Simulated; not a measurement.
Output of an unnamed-code run (abridged):

```
WARN dft: RAYON_NUM_THREADS=1 ignored (pool sized by the plan → 1); use --threads N
Pseudopotentials: kind: paw
Pseudopotential: Zr, paw, valence charge 12
Pseudopotential: C, paw, valence charge 4
Crystal: 2 atoms, lattice volume = 26.190 Å³
Basis set: ecut = 420 eV, 531 PW (Γ), exchange–correlation on 48×48×48 points (8 copies of the dense FFT grid, shifted against one another)
Bands: 12, of which v1, the nominal top of the filled ones, is band 8 counted from 1 (7 counted from 0)
Symmetry: 8 space group operations
Space group: I4mm (ITA 107), of the structure as read, at distance tolerance 3.0e-5 Å
k-points: 163 of 1728 (time reversal used)
Initial density: superposition of atomic densities (neutral atoms: chi_scale 0, normalization atom), corrected by the library's trained network
Initial wavefunctions: pseudopotential atomic-orbital guess
Eigensolver: davidson
Functional: x = pbe(κ = 0.804, μ = 0.2195149727645171), c = pbe(β = 0.06672455060314922)
SCF iter   1: F=—  HF=-4436.492302 eV  |F-HF|=—  |Δ(HF+E_count)|=         —  Δρ=1.50e-3  dr2=6.01e-4  ethr=1.77e-3  ⟨swp⟩=5.0  Hψ=9815  notcnv=0
all-band conjugate gradients solve this SCF's bands
preconditioner: auto → none
SCF iter   2: F=—  HF=-4436.491894 eV  |F-HF|=—  |Δ(HF+E_count)|=   4.08e-4  Δρ=8.75e-4  dr2=2.27e-4  ethr=3.76e-6  ⟨swp⟩=2.5  Hψ=4319  notcnv=0
SCF iter   3: F=—  HF=-4436.491879 eV  |F-HF|=—  |Δ(HF+E_count)|=   1.50e-5  Δρ=2.68e-4  dr2=1.62e-5  ethr=1.42e-6  ⟨swp⟩=2.0  Hψ=2508  notcnv=0
SCF iter   4: F=—  HF=-4436.491873 eV  |F-HF|=—  |Δ(HF+E_count)|=   5.93e-6  Δρ=8.66e-5  dr2=1.61e-6  ethr=1.01e-7  ⟨swp⟩=2.1  Hψ=3134  notcnv=0
iter 5 did not close the SCF: its close was put off for the readings that it lacked (scf_convergence_deferred on its scf_iter line)
SCF iter   5: F=-4436.491872 eV  HF=-4436.491872 eV  |F-HF|=9.45e-10  |Δ(HF+E_count)|=   5.20e-7  Δρ=1.04e-5  dr2=1.51e-8  ethr=1.00e-8  ⟨swp⟩=2.0  Hψ=3243  notcnv=0
SCF iter   6: F=-4436.491872 eV  HF=-4436.491872 eV  |F-HF|=3.84e-9  |Δ(HF+E_count)|=   8.34e-9  Δρ=5.08e-6  dr2=5.15e-9  ethr=9.46e-11  ⟨swp⟩=2.0  Hψ=6714  notcnv=0
SCF 1 converged in 6 iterations: F = -4436.491872 eV  dr2 = 5.15e-9
SCF converged after 6 iterations
Free energy (F): -4436.491872 eV
Harris-Foulkes:  -4436.491872 eV  (|F-HF|=3.84e-9)
Internal energy: -4436.481447 eV  (E = F + TS)
E sigma→0 (E₀):  -4436.486660 eV
Entropy (-TS):   -0.010425 eV (-5.212 meV/atom)
Fermi energy:    14.741666 eV
--- Per-component energies (eV) ---
  E_band       = -51.215250
  E_kinetic    = 422.027122
  E_local      = -599.545132  (includes V_loc(G=0)·N_el)
  E_nonlocal   = 104.376135
  E_hartree    = 179.938952
  E_xc         = -211.272524
  E_vxc        = -252.561228  (∫ρ·V_xc dr)
  E_paw        = -3051.977269  (= ΣΔE_a)
  E_vpaw       = -85.388962  (= ΣTr[D̂ρ^β])
  E_aug_tail   = 0.000036  (compensation charges beyond the density's cutoff)
  E_ewald      = -1280.028766
  E_smearing   = -0.010425  (= −TS)
  E_closure    = 0.000000  (closes the sum)
  Σ components = -4436.491872   (vs F -4436.491872, Δ=0.00e0)
--- Forces (eV/Å), atoms counted from 1 ---
  atom   1  Zr     0.00000000     0.00000000    -0.33255537
  atom   2  C      0.00000000    -0.00000000     0.33252803
  max |Σ_I F_I| component: 2.73e-5 eV/Å
--- Stress (GPa, compression-positive) ---
       -0.747128       0.000000       0.000000
        0.000000      -0.747128       0.000000
        0.000000       0.000000      -0.113915
  P = ⅓ Tr σ = -0.5361 GPa (-5.361 kbar)
  The stress holds the Pulay correction. Without it, at fixed plane waves, as pw.x and ABINIT print it: P = -0.7352 GPa
--- Band table (eV; the first three rows and the last of 163) ---
  k-point 0: bands = ["-33.4135", "-11.1323", "-11.1323", "-11.1323", "3.4437", "15.4334", "15.4334", "15.5773", "15.8098", "16.0347", "16.0347", "17.5058"]
  k-point 1: bands = ["-33.4070", "-11.1919", "-11.1375", "-11.1374", "3.5990", "14.5125", "14.8149", "14.9144", "16.0827", "16.1427", "16.5146", "18.3386"]
  k-point 2: bands = ["-33.3893", "-11.3514", "-11.1517", "-11.1516", "4.0376", "13.2613", "13.8282", "13.8705", "16.5535", "16.5756", "16.9947", "19.8276"]
  k-point 162: bands = ["-33.2836", "-11.8425", "-11.4074", "-11.4074", "4.6138", "12.6537", "12.9865", "14.7686", "14.7686", "19.1233", "20.3167", "20.3167"]
```

The structure:

```xyz
2
Lattice="0.0000 2.3571 2.3571 2.3571 0.0000 2.3571 2.3571 2.3571 0.0000" Properties=species:S:1:pos:R:3 pbc="T T T"
Zr     0.0000     0.0000     0.0500
C      2.3571     2.3571     2.3571
```

Reconstruct the input of this run.

Other spellings and defaults could give the same log, and not every line can be read from it. The input that was run (DFT, PBE, plane waves, default PAW files):

Unnamed-code input:
```yaml
# ZrC
crystal:
  lattice:
    - [0.000000, 2.357050, 2.357050]
    - [2.357050, 0.000000, 2.357050]
    - [2.357050, 2.357050, 0.000000]
  atoms:
    - { symbol: Zr, position_ang: [-0.000000, -0.000000, 0.049998] }
    - { symbol: C, position_ang: [2.357050, 2.357050, 2.357050] }
basis:
  ecutwfc: 420.0
kpoints:
  mp_grid:
    grid: [12, 12, 12]
hamiltonian:
  xc: pbe
  pseudopotentials:
    kind: paw
scf:
  occupations:
    method: fermi_dirac
    width: 0.1
output:
  forces: true
  eigenvalues: true
  stress: true
```

The starting cell has typed, rounded lattice constants, without a prior relaxation at this level. Its lattice was rescaled by up to half a per cent. One atom was moved a little off its site on purpose. The unnamed code's pressure includes its estimate of the finite-basis (Pulay) stress.

The unnamed code is a quantum-chemistry and plane-wave program.
